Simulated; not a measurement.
We look at the energy of one form of C over another. The value is E(A) − E(B), in meV per atom.

A: C (hypothetical carbon honeycomb with narrow walls, not graphite, P6₃/mmc), 8 atoms in the cell, k-point mesh 14×6×6 on the run's own vectors.
```yaml
crystal:
  lattice:
    - [0.00000, 0.00000, 2.41732]
    - [6.38061, 0.00000, 0.00000]
    - [-3.19031, 5.52577, 0.00000]
  atoms:
    - { symbol: C, position: [0.75000, 0.33333, 0.66667] }
    - { symbol: C, position: [0.75000, 0.46774, 0.93548] }
    - { symbol: C, position: [0.25000, 0.53226, 0.06452] }
    - { symbol: C, position: [0.75000, 0.06452, 0.53226] }
    - { symbol: C, position: [0.25000, 0.93548, 0.46774] }
    - { symbol: C, position: [0.75000, 0.46774, 0.53226] }
    - { symbol: C, position: [0.25000, 0.53226, 0.46774] }
    - { symbol: C, position: [0.25000, 0.66667, 0.33333] }
```

B: C (hypothetical carbon honeycomb with wider walls, not graphite, P6₃/mmc), 20 atoms in the cell, k-point mesh 13×3×3 on the run's own vectors.
```
CELL_PARAMETERS angstrom
      0.00000     0.00000     2.44721
     13.79922     0.00000     0.00000
     -6.89961    11.95047     0.00000
ATOMIC_POSITIONS crystal
  C  0.75000 0.33333 0.66667
  C  0.75000 0.39536 0.79071
  C  0.25000 0.42499 0.84999
  C  0.25000 0.48522 0.97044
  C  0.75000 0.51478 0.02956
  C  0.75000 0.57501 0.15001
  C  0.25000 0.60464 0.20929
  C  0.75000 0.20929 0.60464
  C  0.25000 0.15001 0.57501
  C  0.25000 0.02956 0.51478
  C  0.75000 0.97044 0.48522
  C  0.75000 0.84999 0.42499
  C  0.25000 0.79071 0.39536
  C  0.75000 0.39536 0.60464
  C  0.25000 0.42499 0.57501
  C  0.25000 0.48522 0.51478
  C  0.75000 0.51478 0.48522
  C  0.75000 0.57501 0.42499
  C  0.25000 0.60464 0.39536
  C  0.25000 0.66667 0.33333
```

All numbers come from an electronic-structure code, plane waves with PAW, the program's default PAW set, cutoff 420 eV, 500 eV for r2SCAN. The structures are at rest with PBE; other levels are single points on them. Neutral cells, with no starting moments set, so magnetic states at the wall junctions were not tried; Fermi-Dirac smearing of at most 0.05 eV in the solids, energies taken to zero width. The lattices are those relaxed with PBE, so at other levels the solids can be strained, which adds to the spread. Larger cells are relaxed from a start prepared with the learned potential CHGNet, on a coarser mesh till forces fall under 0.03 eV/Å, which some starts already meet. A dispersion term (D3(BJ), or D4 for r2SCAN) was computed beside these levels and is taken off wherever the name lacks it. Static lattices, no vibrational contributions. No structure search was made; lower ones may exist. No phonons were computed, so the higher form may be unstable once its symmetry is let go.

Predict the value from r2SCAN.

291 meV/atom for A less B, so the honeycomb with wider walls (B) lies lower.

What do the other levels give, and how wide is the spread?


| Method | value (meV/atom) | less r2SCAN |
|---|---|---|
| PBE | 283 | -8 |

The levels span 8 meV/atom, from PBE (283) to r2SCAN (291).
